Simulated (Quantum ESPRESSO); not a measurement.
## Quantum ESPRESSO run on YAl2 (R3m, 6 atoms in the cell): self-consistent single point

Method: PBEsol, PseudoDojo standard norm-conserving (PBESOL) pseudopotentials (plane waves; Quantum ESPRESSO).

The input file:

```fortran
&control
 calculation = 'scf'
 outdir = './tmp'
 pseudo_dir = './'
 tprnfor = .true.
 tstress = .true.
/
&system
 ibrav = 0
 nat = 6
 ntyp = 2
 ecutwfc = 75
 occupations = 'smearing'
 smearing = 'fermi-dirac'
 degauss = 0.0073499
/
&electrons
 conv_thr = 1.0d-9
 mixing_beta = 0.5
/
ATOMIC_SPECIES
Y     88.9058  Y.upf
Al    26.9815  Al.upf
CELL_PARAMETERS angstrom
   0.0000000000     3.9126620000     3.9126620000
   3.9126620000     0.0000000000     3.9126620000
   3.9126620000     3.9126620000     0.0000000000
ATOMIC_POSITIONS alat
Y     1.0658772056    1.0658772056    1.0658772056
Y     0.7071067812    0.7071067812    0.7071067812
Al    0.5303300859    0.1767766953    0.5303300859
Al    0.1767766953    0.1767766953    0.1767766953
Al    0.1767766953    0.5303300859    0.5303300859
Al    0.5303300859    0.5303300859    0.1767766953
K_POINTS automatic
4 4 4  0 0 0
```

Output (repeated stretches shortened):

```
     Message from routine setup:
     using ibrav=0 with symmetry is DISCOURAGED, use correct ibrav instead
     G-vector sticks info
     --------------------
     sticks:   dense  smooth     PW     G-vecs:    dense   smooth      PW
     Sum        2245    2245    637                70913    70913   10417

     bravais-lattice index     =            0
     lattice parameter (alat)  =      10.4565  a.u.
     unit-cell volume          =     808.4322 (a.u.)^3
     number of atoms/cell      =            6
     number of atomic types    =            2
     number of electrons       =        34.00
     number of Kohn-Sham states=           21
     kinetic-energy cutoff     =      75.0000  Ry
     charge density cutoff     =     300.0000  Ry
     scf convergence threshold =      1.0E-09
     mixing beta               =       0.5000
     number of iterations used =            8  plain     mixing
     Exchange-correlation= PBESOL
                           (   1   4  10   8   0   0   0)

     crystal axes: (cart. coord. in units of alat)
               a(1) = (   0.000000   0.707107   0.707107 )
               a(2) = (   0.707107   0.000000   0.707107 )
               a(3) = (   0.707107   0.707107   0.000000 )

     reciprocal axes: (cart. coord. in units 2 pi/alat)
               b(1) = ( -0.707107  0.707107  0.707107 )
               b(2) = (  0.707107 -0.707107  0.707107 )
               b(3) = (  0.707107  0.707107 -0.707107 )

     ./Y.upf
     Pseudo is Norm-conserving + core correction, Zval = 11.0
     Using radial grid of 1746 points,  6 beta functions with:

     ./Al.upf
     Pseudo is Norm-conserving + core correction, Zval =  3.0
     Using radial grid of 1876 points,  6 beta functions with:

     atomic species   valence    mass     pseudopotential
     Y                11.00    88.90580     Y ( 1.00)
     Al                3.00    26.98150     Al( 1.00)

      6 Sym. Ops. (no inversion) found

   Cartesian axes

     site n.     atom                  positions (alat units)
         1        Y      tau(   1) = (   1.0658772   1.0658772   1.0658772  )
         2        Y      tau(   2) = (   0.7071068   0.7071068   0.7071068  )
         3        Al     tau(   3) = (   0.5303301   0.1767767   0.5303301  )
         4        Al     tau(   4) = (   0.1767767   0.1767767   0.1767767  )
         5        Al     tau(   5) = (   0.1767767   0.5303301   0.5303301  )
         6        Al     tau(   6) = (   0.5303301   0.5303301   0.1767767  )

     number of k points=    13  Fermi-Dirac smearing, width (Ry)=  0.0073
                       cart. coord. in units 2pi/alat
        k(    1) = (   0.0000000   0.0000000   0.0000000), wk =   0.0312500
        k(    2) = (   0.1767767   0.1767767  -0.1767767), wk =   0.1875000
        k(    3) = (  -0.3535534  -0.3535534   0.3535534), wk =   0.0937500
   [... 10 lines left out ...]

     Dense  grid:    70913 G-vectors     FFT dimensions: (  60,  60,  60)

     Initial potential from superposition of free atoms

     starting charge      33.9824, renormalised to      34.0000

     Self-consistent Calculation

     iteration #  1     ecut=    75.00 Ry     beta= 0.50
     Davidson diagonalization with overlap
     ethr =  1.00E-02,  avg # of iterations =  3.0

     Threshold (ethr) on eigenvalues was too large:
     Diagonalizing with lowered threshold

     Davidson diagonalization with overlap
     c_bands:  1 eigenvalues not converged
     c_bands:  1 eigenvalues not converged
     ethr =  1.00E-04,  avg # of iterations =  7.5

     total energy              =    -181.93688541 Ry
     estimated scf accuracy    <       0.04232702 Ry

     iteration #  2     ecut=    75.00 Ry     beta= 0.50
     Davidson diagonalization with overlap
     ethr =  1.24E-04,  avg # of iterations =  2.0

     total energy              =    -181.93940992 Ry
     estimated scf accuracy    <       0.00719817 Ry

     iteration #  3     ecut=    75.00 Ry     beta= 0.50
     Davidson diagonalization with overlap
     ethr =  2.12E-05,  avg # of iterations =  4.0

     total energy              =    -181.93985736 Ry
     estimated scf accuracy    <       0.00111120 Ry

   [... 6 blocks of this kind left out ...]

     iteration # 10     ecut=    75.00 Ry     beta= 0.50
     Davidson diagonalization with overlap
     ethr =  2.18E-11,  avg # of iterations =  4.9

     total energy              =    -181.93996634 Ry
     estimated scf accuracy    <          9.6E-09 Ry

     iteration # 11     ecut=    75.00 Ry     beta= 0.50
     Davidson diagonalization with overlap
     ethr =  2.18E-11,  avg # of iterations =  2.8

     End of self-consistent calculation

          k = 0.0000 0.0000 0.0000 (  8801 PWs)   bands (ev):

   -32.7157 -32.6251 -12.9045 -12.9045 -12.8670 -12.6465 -12.6228 -12.6228
     0.2600   5.7169   6.7484   6.7999   6.7999   7.0760   7.0760   7.1053
     7.4237   7.4237  10.0748  12.0177  12.0178

          k = 0.1768 0.1768-0.1768 (  8883 PWs)   bands (ev):

   -32.7058 -32.6350 -12.9235 -12.9085 -12.8866 -12.6328 -12.6207 -12.6038
     0.7151   4.1438   6.0068   6.0077   6.2284   7.4263   7.4381   8.5022
     8.5543   8.9109  10.7307  11.5726  12.0787

   [... 11 blocks of this kind left out ...]

     the Fermi energy is     9.5083 ev

!    total energy              =    -181.93996634 Ry
     estimated scf accuracy    <          4.0E-11 Ry
     smearing contrib. (-TS)   =      -0.00665681 Ry
     internal energy E=F+TS    =    -181.93330953 Ry

     The total energy is F=E-TS. E is the sum of the following terms:
     one-electron contribution =     -40.57117328 Ry
     hartree contribution      =      32.40583761 Ry
     xc contribution           =     -40.43526580 Ry
     ewald contribution        =    -133.33270806 Ry

     convergence has been achieved in  11 iterations

     Forces acting on atoms (cartesian axes, Ry/au):

     atom    1 type  1   force =    -0.00685200   -0.00685200   -0.00685200
     atom    2 type  1   force =     0.00203626    0.00203626    0.00203626
     atom    3 type  2   force =     0.00120457    0.00177041    0.00120457
     atom    4 type  2   force =     0.00063619    0.00063619    0.00063619
     atom    5 type  2   force =     0.00177041    0.00120457    0.00120457
     atom    6 type  2   force =     0.00120457    0.00120457    0.00177041

     Total force =     0.013138     Total SCF correction =     0.000003

          total   stress  (Ry/bohr**3)                   (kbar)     P=       -4.04
  -0.00002745  -0.00000282  -0.00000282           -4.04       -0.41       -0.41
  -0.00000282  -0.00002745  -0.00000282           -0.41       -4.04       -0.41
  -0.00000282  -0.00000282  -0.00002745           -0.41       -0.41       -4.04

   JOB DONE.
```

The run converged in 11 iterations.

The starting cell comes from a database of computed structures (which also holds hypothetical and non-ambient phases and stackings), without a prior relaxation at this level. Its lattice was rescaled by up to half a per cent. One atom was moved a little off its site on purpose.

Cost on one core of a shared machine: roughly 40 s.
